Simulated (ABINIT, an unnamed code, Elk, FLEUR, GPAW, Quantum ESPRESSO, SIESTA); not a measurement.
## One structure in several programs: Re (P6_3/mmc, 4 atoms in the cell)

Self-consistent single point, at a second geometry (lattice scaled by 0.98). First geometry:

```
CELL_PARAMETERS angstrom
      2.76833     0.00000     0.00000
     -1.38416     2.39744     0.00000
      0.00000     0.00000     8.94511
ATOMIC_POSITIONS crystal
  Re 0.00000 0.00000 0.00000
  Re 0.00000 0.00000 0.50000
  Re 0.33333 0.66667 0.25000
  Re 0.66667 0.33333 0.75000
```

Shared settings, as the unnamed code writes them: kpoints.mp_grid.grid = 11 11 3; scf.occupations.method = fermi_dirac; scf.occupations.width = 0.05 eV. Potentials and cutoffs stand in the table.

```tsv
code	model	ΔF from the first geometry (meV/atom)	pressure (GPa)	cutoff
Elk	PBE, all-electron FP-LAPW, Elk's shipped species files, default APW+lo basis	74.6	–	default
ABINIT	PBE, norm-conserving pseudopotentials (PseudoDojo nc-sr-05 PBE standard)	79.9	28.25	36 Ha
GPAW	PBE, GPAW PAW datasets PBE (gpaw-data 1.0.1)	77.4	27.56	550 eV
unnamed code	PBE, PAW files	80.8	28.36	420 eV
SIESTA	GGA PBE, numerical atomic orbitals TZP, PseudoDojo PBE standard norm-conserving potentials (rewritten from UPF to PSML)	63.2	25.79	grid 400 Ry
Quantum ESPRESSO	PBE, SSSP 1.1.2 efficiency (PBE) pseudopotentials	81.5	27.75	40 Ry
FLEUR	PBE, all-electron FLAPW (FLEUR), scalar-relativistic valence	86.5	–	Kmax 4.3 1/bohr
```

For Quantum ESPRESSO (by 0.8 GPa) the energy change implies a higher mean pressure, against the two pressures, than for the other programs: a sign of finite-basis (Pulay) stress.

A dash marks a value that a program does not give, or that is left out as unsure.

On the unnamed code's run: spin-orbit coupling is off. Spin polarisation is off.

The spread over the programs that give each value: ΔF from the first geometry within 23.3 meV/atom; pressure within 2.57 GPa.

SIESTA uses small atom-centred bases, whose incompleteness enters pressures, forces and empty levels differently from a plane-wave cutoff. Elk and FLEUR treat all electrons, but the usual bases taken here (sphere radii, linearisation, local orbitals, empty states) were not tested for convergence, so the values are no reference for the others. The unnamed code's pressure is given at a fixed set of plane waves, as the other plane-wave codes print theirs; with its correction for the finite basis it is 28.47 GPa. In the pressure, SIESTA (by 2.21) lies more than 1 GPa from the median of the plane-wave programs.

The cell is a double-hcp stacking (ABAC) of rhenium, not its stable hcp phase, which has the same space group but two atoms in the cell. It comes from a database of computed structures, without a prior relaxation at this level. Its lattice was rescaled by a random factor within 2.5 % of one. For this run, on top of that: lattice scaled by 0.98.

Keys are those of the unnamed code.
